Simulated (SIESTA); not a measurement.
SIESTA run on the (001) slab of CsCl (cut from a parent of space group no. 221; 4 atoms in the cell): self-consistent single point

Method of the run: GGA PBEsol, numerical atomic orbitals DZP, PseudoDojo PBEsol standard norm-conserving potentials (rewritten from UPF to PSML) (SIESTA).

This input was run:

```
# files in the folder: Cs.psml Cl.psml (PseudoDojo PBEsol standard)
SystemName  CsCl
SystemLabel CsCl

NumberOfAtoms                4
NumberOfSpecies              2
%block ChemicalSpeciesLabel
  1 55 Cs
  2 17 Cl
%endblock ChemicalSpeciesLabel
LatticeConstant              1.0 Bohr
%block LatticeVectors
     7.830458143    0.000000000    0.000000000
     0.000000000    7.830458143    0.000000000
     0.000000000    0.000000000   41.981210722
%endblock LatticeVectors
AtomicCoordinatesFormat      Fractional
%block AtomicCoordinatesAndAtomicSpecies
     0.018869000    0.002297000    0.447128000  1
     0.012080000   -0.019217000    0.643559000  1
     0.457598000    0.492132000    0.366880000  2
     0.511453000    0.524788000    0.542432000  2
%endblock AtomicCoordinatesAndAtomicSpecies

XC.functional                GGA
XC.authors                   PBEsol
PAO.BasisSize                DZP
PAO.EnergyShift              0.005 Ry
MeshCutoff                   400 Ry
%block kgrid.MonkhorstPack
    8   0   0  0.0
    0   8   0  0.0
    0   0   1  0.0
%endblock kgrid.MonkhorstPack
OccupationFunction           MP
OccupationMPOrder            1
ElectronicTemperature        100.0 meV

MaxSCFIterations             150
SCF.Mixer.Method             Broyden
SCF.Mixer.Weight             0.1
SCF.Mixer.History            6
SCF.DM.Tolerance             1.0E-04
Diag.ParallelOverK           true
WriteForces                  true
```

Output, abridged:

```
reinit: Reading from file input.fdf

reinit: System Name: CsCl
reinit: System Label: CsCl

coor:   Atomic-coordinates input format  =     Fractional

siesta: Atomic coordinates (Bohr) and species
siesta:      0.14775   0.01799  18.77097  1        1
siesta:      0.09459  -0.15048  27.01739  1        2
siesta:      3.58320   3.85362  15.40207  2        3
siesta:      4.00491   4.10933  22.77195  2        4

siesta: System type = slab

initatomlists: Number of atoms, orbitals, and projectors:      4    44    72

siesta: ******************** Simulation parameters ****************************
redata: Spin configuration                          = none
redata: Time-Reversal Symmetry                      = T
redata: Number of Atomic Species                    =        2
redata: Mesh Cutoff                                 =   400.0000 Ry
redata: Net charge of the system                    =     0.0000 |e|
redata: Min. number of SCF Iter                     =        0
redata: Max. number of SCF Iter                     =      150
redata: SCF convergence failure will abort job
redata: SCF mix quantity                            = Hamiltonian
redata: Mix DM or H after convergence               =   F
redata: Recompute H after scf cycle                 =   F
redata: Mix DM in first SCF step                    =   T
redata: No kicks to SCF
redata: DM Mixing Weight for Kicks                  =     0.5000
redata: Require Harris convergence for SCF          =   F
redata: Harris energy tolerance for SCF             =     0.000100 eV
redata: Require DM convergence for SCF              =   T
redata: DM tolerance for SCF                        =     0.000100
redata: Require EDM convergence for SCF             =   F
redata: EDM tolerance for SCF                       =     0.001000 eV
redata: Require H convergence for SCF               =   T
redata: Hamiltonian tolerance for SCF               =     0.001000 eV
redata: Require (free) Energy convergence for SCF   =   F
redata: (free) Energy tolerance for SCF             =     0.000100 eV
redata: Using DFT-D3 dispersion                     =   F
redata: Using Saved Data (generic)                  =   F
redata: Method of Calculation                       = Diagonalization
redata: Electronic Temperature                      =  1160.4518 K
redata: Number of TDED substeps                     =        3
redata: Dynamics option                             = Single-point calculation
redata: Save all siesta data in one NC              =   F
redata: ***********************************************************************

%block SCF.Mixers
  Broyden
%endblock SCF.Mixers

%block SCF.Mixer.Broyden
  # Mixing method
  method broyden

  # Mixing options
  weight 0.1000
  weight.linear 0.1000
  weight.prime 0.1000
  history 6
%endblock SCF.Mixer.Broyden

DM_history_depth set to one: no extrapolation allowed by default for geometry relaxation
Size of DM history Fstack: 1
Total number of electrons:    32.000000
Total ionic charge:    32.000000

* ProcessorY, Blocksize:    1  45

* Orbital distribution balance (max,min):    44    44

k-point displ. along   1 input, could be:     0.00    0.50
k-point displ. along   2 input, could be:     0.00    0.50
 Kpoints in:           40 . Kpoints trimmed:           37

siesta: k-grid: Number of k-points = 37
siesta: k-points from Monkhorst-Pack grid
siesta: k-cutoff (effective) =    11.108 Ang
siesta: k-point supercell and displacements
siesta: k-grid:     8     0     0      0.000
siesta: k-grid:     0     8     0      0.000
siesta: k-grid:     0     0     1      0.000

diag: Algorithm                                     = D&C
diag: Parallel over k                               =   F
diag: Use parallel 2D distribution                  =   F
diag: Parallel block-size                           = 45
diag: Parallel distribution                         =     1 x     1
diag: Used triangular part                          = Lower
diag: Absolute tolerance                            =  0.100E-15
diag: Orthogonalization factor                      =  0.100E-05
diag: Memory factor                                 =  1.0000

superc: Internal auxiliary supercell:     7 x     7 x     1  =      49
superc: Number of atoms, orbitals, and projectors:    196   2156   3528

                        Single-point calculation

superc: Internal auxiliary supercell:     7 x     7 x     1  =      49
superc: Number of atoms, orbitals, and projectors:    196   2156   3528

outcell: Unit cell vectors (Ang):
        4.143700    0.000000    0.000000
        0.000000    4.143700    0.000000
        0.000000    0.000000   22.215500

outcell: Cell vector modules (Ang)   :    4.143700    4.143700   22.215500
outcell: Cell angles (23,13,12) (deg):     90.0000     90.0000     90.0000
outcell: Cell volume (Ang**3)        :    381.4457
new_DM -- step:     1
Initializing Density Matrix...

Attempting to read DM from file... Failed...
DM filled with atomic data:

InitMesh: MESH = 50 x 50 x 270 = 675000
InitMesh: Mesh cutoff (required, used) =   400.000   402.407 Ry

stepf: Methfessel-Paxton step function
       Using Hermite-Gauss polynomials of order  1

        iscf     Eharris(eV)        E_KS(eV)     FreeEng(eV)     dDmax    Ef(eV) dHmax(eV)
   scf:    1    -2150.223458    -2161.154913    -2161.154913  0.574506 -4.764563 14.584562
   scf:    2    -2162.897718    -2162.051693    -2162.051693  0.071699 -5.587566 12.058232
   scf:    3     -758.911794    -1714.290331    -1714.295916 12.157671 -1.193780127.995604
   scf:    4    -2061.187415    -1899.552827    -1899.554197  8.924560 -1.947925 98.492877
   scf:    5    -2257.413847    -2139.266803    -2139.264930  4.064469 -3.906218 31.148993
   scf:    6    -2129.185621    -2134.333048    -2134.328909  0.133515 -3.699351 34.125492
   [... 16 lines left out ...]
   scf:   23    -2165.278653    -2165.278722    -2165.278142  0.000740 -4.988537  0.001759
   scf:   24    -2165.278726    -2165.278724    -2165.278143  0.000184 -4.988677  0.001279
   scf:   25    -2165.278724    -2165.278724    -2165.278143  0.000060 -4.988666  0.001157
   scf:   26    -2165.278724    -2165.278724    -2165.278143  0.000059 -4.988633  0.001041
   scf:   27    -2165.278725    -2165.278724    -2165.278143  0.000036 -4.988593  0.000926

SCF Convergence by DM+H criterion
max |DM_out - DM_in|         :     0.0000357681
max |H_out - H_in|      (eV) :     0.0009264455
SCF cycle converged after 27 iterations

Using DM_out to compute the final energy and forces

siesta: E_KS(eV) =            -2165.2787

siesta: E_KS - E_eggbox =     -2165.2787

siesta: Atomic forces (eV/Ang):
     1   -0.292687   -0.011009   -0.474756
     2   -0.005238    0.039289   -0.712675
     3    0.280289    0.051036    0.245374
     4    0.017669   -0.079069    0.941880
   Tot    0.000033    0.000247   -0.000177
   Max    0.941880
   Res    0.393248    sqrt( Sum f_i^2 / 3N )
   Max    0.941880    constrained

Stress tensor Voigt[x,y,z,yz,xz,xy] (kbar):       -4.53       -5.16        7.50        0.37        2.04       -0.24
(Free)E + p*V (eV/cell)    -2165.1047
Target enthalpy (eV/cell)    -2165.2781

siesta: Program's energy decomposition (eV):
siesta: Ebs     =      -429.902964
siesta: Eions   =      3526.398479
siesta: Ena     =      1070.578469
siesta: Ekin    =       586.235638
siesta: Enl     =       304.313903
siesta: Eso     =         0.000000
siesta: Edftu   =         0.000000
siesta: DEna    =        13.787048
siesta: DUscf   =         1.098080
siesta: DUext   =         0.000000
siesta: Ex      =      -559.957294
siesta: Ec      =       -54.936090
siesta: Exc     =      -614.893384
siesta: Eharris =     -2165.278725
siesta: Etot    =     -2165.278724
siesta: FreeEng =     -2165.278143

siesta: Atomic forces (eV/Ang):
siesta:      1   -0.292687   -0.011009   -0.474756
siesta:      2   -0.005238    0.039289   -0.712675
siesta:      3    0.280289    0.051036    0.245374
siesta:      4    0.017669   -0.079069    0.941880
siesta: ----------------------------------------
siesta:    Tot    0.000033    0.000247   -0.000177

siesta: Stress tensor (static) (eV/Ang**3):
siesta:    -0.002829   -0.000147    0.001272
siesta:    -0.000147   -0.003218    0.000229
siesta:     0.001272    0.000229    0.004683

siesta: Cell volume =        381.445682 Ang**3

siesta: Pressure (static):
siesta:                Solid            Molecule  Units
siesta:           0.00000495          0.00001522  Ry/Bohr**3
siesta:           0.00045459          0.00139719  eV/Ang**3
siesta:           0.72832962          2.23855202  kBar

siesta: Electric dipole (a.u.)  =    0.000000    0.000000    1.886657
siesta: Electric dipole (Debye) =    0.000000    0.000000    4.795404
```

The run converged in 27 iterations.

The starting cell comes from a database of computed structures (which also holds hypothetical and non-ambient phases and stackings), without a prior relaxation at this level. The slab is cut from that crystal, and its faces are unrelaxed. Its atoms were displaced at random. Spin polarisation is off, though cut faces can carry moments; the slab shows no gap, whereas bulk CsCl is a wide-gap insulator. The slab is polar, with a Cl layer on one face and a Cs layer on the other, and the input sets no dipole correction, so its energy, forces and missing gap depend on this termination and on the field between periodic images. Values carry the incompleteness of an atom-centred basis.

Cost on one core of a shared machine: roughly 80 s.
